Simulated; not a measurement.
Step 7 of a relaxation of a melt-quenched model of amorphous Nb20O50. It is a model cell: composition and starting density were chosen by hand, and all elements were melted together.

```yaml
crystal:
  lattice:
    - [9.96947, 0.25656, 0.06996]
    - [0.25656, 10.12882, -0.03287]
    - [0.06996, -0.03287, 9.83333]
  atoms:
    - { symbol: Nb, position: [0.16151, 0.40679, 0.49544] }
    - { symbol: Nb, position: [0.73341, 0.05917, 0.90363] }
    - { symbol: Nb, position: [0.66364, 0.74044, 0.39738] }
    - { symbol: Nb, position: [0.80974, 0.40733, 0.88212] }
    - { symbol: Nb, position: [0.34135, 0.71343, 0.43796] }
    - { symbol: Nb, position: [0.39650, 0.29028, 0.19719] }
    - { symbol: Nb, position: [0.97183, 0.82497, 0.83731] }
    - { symbol: Nb, position: [0.17747, 0.00002, 0.24956] }
    - { symbol: Nb, position: [0.35770, 0.81895, 0.95519] }
    - { symbol: Nb, position: [0.95774, 0.16606, 0.66921] }
    - { symbol: Nb, position: [0.03247, 0.77269, 0.45827] }
    - { symbol: Nb, position: [0.54271, 0.61029, 0.10455] }
    - { symbol: Nb, position: [0.29400, 0.00393, 0.61504] }
    - { symbol: Nb, position: [0.86640, 0.65773, 0.06888] }
    - { symbol: Nb, position: [0.61865, 0.17288, 0.48147] }
    - { symbol: Nb, position: [0.84508, 0.03483, 0.25272] }
    - { symbol: Nb, position: [0.59471, 0.87613, 0.70186] }
    - { symbol: Nb, position: [0.55633, 0.51819, 0.65481] }
    - { symbol: Nb, position: [0.30532, 0.32202, 0.83786] }
    - { symbol: Nb, position: [0.09453, 0.44512, 0.14097] }
    - { symbol: O, position: [0.20644, 0.40605, 0.68287] }
    - { symbol: O, position: [0.38889, 0.89159, 0.77014] }
    - { symbol: O, position: [0.95636, 0.30621, 0.79848] }
    - { symbol: O, position: [0.71887, 0.25715, 0.91075] }
    - { symbol: O, position: [0.30929, 0.16083, 0.75179] }
    - { symbol: O, position: [0.26080, 0.16261, 0.20889] }
    - { symbol: O, position: [0.37204, 0.63545, 0.00396] }
    - { symbol: O, position: [0.57115, 0.04325, 0.82355] }
    - { symbol: O, position: [0.73239, 0.91203, 0.31387] }
    - { symbol: O, position: [0.14903, 0.60205, 0.46183] }
    - { symbol: O, position: [0.11028, 0.04026, 0.65411] }
    - { symbol: O, position: [0.30521, 0.32916, 0.41863] }
    - { symbol: O, position: [0.41557, 0.26321, 0.01158] }
    - { symbol: O, position: [0.02103, 0.06575, 0.16113] }
    - { symbol: O, position: [0.24318, 0.81998, 0.57374] }
    - { symbol: O, position: [0.20037, 0.80019, 0.31798] }
    - { symbol: O, position: [0.27813, 0.44825, 0.18580] }
    - { symbol: O, position: [0.89998, 0.83272, 0.04330] }
    - { symbol: O, position: [0.98175, 0.79759, 0.64404] }
    - { symbol: O, position: [0.48237, 0.70100, 0.28531] }
    - { symbol: O, position: [0.91888, 0.64531, 0.87459] }
    - { symbol: O, position: [0.71545, 0.67394, 0.20048] }
    - { symbol: O, position: [0.49032, 0.81204, 0.50197] }
    - { symbol: O, position: [0.27205, 0.92023, 0.09750] }
    - { symbol: O, position: [0.78291, 0.13266, 0.62066] }
    - { symbol: O, position: [0.05147, 0.38585, 0.30801] }
    - { symbol: O, position: [0.50931, 0.04989, 0.57540] }
    - { symbol: O, position: [0.73646, 0.47113, 0.72048] }
    - { symbol: O, position: [0.40173, 0.56069, 0.53396] }
    - { symbol: O, position: [0.92411, 0.03330, 0.84041] }
    - { symbol: O, position: [0.27068, 0.03409, 0.43095] }
    - { symbol: O, position: [0.02683, 0.27233, 0.53599] }
    - { symbol: O, position: [0.52674, 0.19477, 0.31280] }
    - { symbol: O, position: [0.88434, 0.70435, 0.39425] }
    - { symbol: O, position: [0.56000, 0.68897, 0.73510] }
    - { symbol: O, position: [0.66244, 0.58369, 0.48449] }
    - { symbol: O, position: [0.45316, 0.43415, 0.78977] }
    - { symbol: O, position: [0.52661, 0.82308, 0.01841] }
    - { symbol: O, position: [0.90993, 0.44270, 0.04942] }
    - { symbol: O, position: [0.00133, 0.94975, 0.37821] }
    - { symbol: O, position: [0.57831, 0.33110, 0.55483] }
    - { symbol: O, position: [0.69107, 0.56620, 0.97896] }
    - { symbol: O, position: [0.78875, 0.17489, 0.36006] }
    - { symbol: O, position: [0.74746, 0.86942, 0.82375] }
    - { symbol: O, position: [0.53249, 0.44658, 0.17414] }
    - { symbol: O, position: [0.16583, 0.35996, 0.96393] }
    - { symbol: O, position: [0.73379, 0.05571, 0.09102] }
    - { symbol: O, position: [0.71916, 0.84529, 0.56104] }
    - { symbol: O, position: [0.14701, 0.81293, 0.88074] }
    - { symbol: O, position: [0.03990, 0.62693, 0.15112] }
```

All values below come from PBE, scalar-relativistic without spin-orbit coupling (plane waves to 420 eV, PAW). Sampling: the zone centre alone; Fermi-Dirac width 0.02 eV; no spin polarisation.

Question: Give the forces on the atoms.

Answer: 
| atom | Fx | Fy | Fz |
|---|---|---|---|
| Nb1 | -0.01 | -0.02 | -0.02 |
| Nb2 | 0.13 | 0.15 | 0.09 |
| Nb3 | -0.01 | -0.07 | -0.02 |
| Nb4 | 0.01 | -0.08 | -0.11 |
| Nb5 | 0.12 | -0.11 | 0.03 |
| Nb6 | 0.10 | 0.00 | -0.10 |
| Nb7 | 0.10 | -0.05 | -0.06 |
| Nb8 | 0.04 | 0.08 | 0.02 |
| Nb9 | -0.03 | -0.07 | 0.03 |
| Nb10 | -0.02 | 0.11 | -0.08 |
| Nb11 | 0.03 | -0.03 | 0.02 |
| Nb12 | -0.12 | -0.13 | 0.05 |
| Nb13 | -0.03 | 0.03 | 0.02 |
| Nb14 | 0.00 | -0.06 | 0.02 |
| Nb15 | -0.03 | 0.08 | 0.02 |
| Nb16 | 0.18 | 0.16 | -0.03 |
| Nb17 | -0.02 | -0.20 | -0.33 |
| Nb18 | -0.06 | -0.07 | -0.04 |
| Nb19 | -0.02 | 0.04 | 0.00 |
| Nb20 | 0.06 | -0.05 | -0.02 |
| O21 | 0.02 | -0.01 | 0.04 |
| O22 | -0.09 | -0.04 | 0.02 |
| O23 | -0.04 | 0.04 | 0.10 |
| O24 | 0.00 | 0.02 | 0.00 |
| O25 | -0.01 | -0.03 | -0.02 |
| O26 | -0.09 | -0.14 | 0.07 |
| O27 | -0.03 | 0.05 | -0.01 |
| O28 | 0.12 | 0.21 | 0.12 |
| O29 | -0.17 | -0.09 | 0.09 |
| O30 | 0.04 | 0.01 | -0.02 |
| O31 | 0.09 | -0.05 | 0.00 |
| O32 | -0.01 | 0.02 | 0.03 |
| O33 | -0.02 | 0.05 | 0.00 |
| O34 | -0.03 | 0.01 | 0.04 |
| O35 | -0.04 | 0.02 | 0.04 |
| O36 | -0.01 | 0.00 | -0.03 |
| O37 | -0.05 | 0.05 | 0.01 |
| O38 | -0.01 | 0.16 | 0.16 |
| O39 | 0.05 | 0.01 | 0.02 |
| O40 | -0.06 | 0.00 | 0.06 |
| O41 | 0.01 | -0.06 | -0.06 |
| O42 | 0.05 | -0.05 | -0.03 |
| O43 | 0.00 | -0.02 | 0.02 |
| O44 | 0.03 | 0.00 | -0.01 |
| O45 | -0.02 | 0.04 | 0.00 |
| O46 | -0.02 | 0.02 | 0.01 |
| O47 | -0.04 | -0.04 | -0.02 |
| O48 | 0.04 | -0.03 | 0.06 |
| O49 | 0.02 | 0.03 | -0.04 |
| O50 | -0.05 | -0.03 | 0.08 |
| O51 | 0.01 | 0.01 | -0.04 |
| O52 | -0.01 | -0.06 | 0.03 |
| O53 | 0.06 | -0.03 | 0.05 |
| O54 | -0.02 | -0.02 | 0.03 |
| O55 | 0.01 | 0.06 | 0.00 |
| O56 | -0.01 | 0.01 | -0.05 |
| O57 | 0.01 | -0.01 | 0.00 |
| O58 | -0.03 | 0.03 | -0.03 |
| O59 | -0.05 | -0.05 | -0.03 |
| O60 | 0.00 | 0.06 | -0.06 |
| O61 | 0.00 | -0.03 | -0.03 |
| O62 | 0.05 | -0.05 | 0.00 |
| O63 | -0.02 | -0.06 | -0.06 |
| O64 | 0.02 | 0.03 | -0.06 |
| O65 | 0.05 | 0.09 | -0.02 |
| O66 | -0.01 | 0.01 | -0.01 |
| O67 | -0.01 | 0.03 | -0.05 |
| O68 | -0.11 | 0.09 | 0.14 |
| O69 | -0.05 | 0.03 | -0.04 |
| O70 | 0.02 | 0.03 | 0.03 |
(forces in eV/Å)
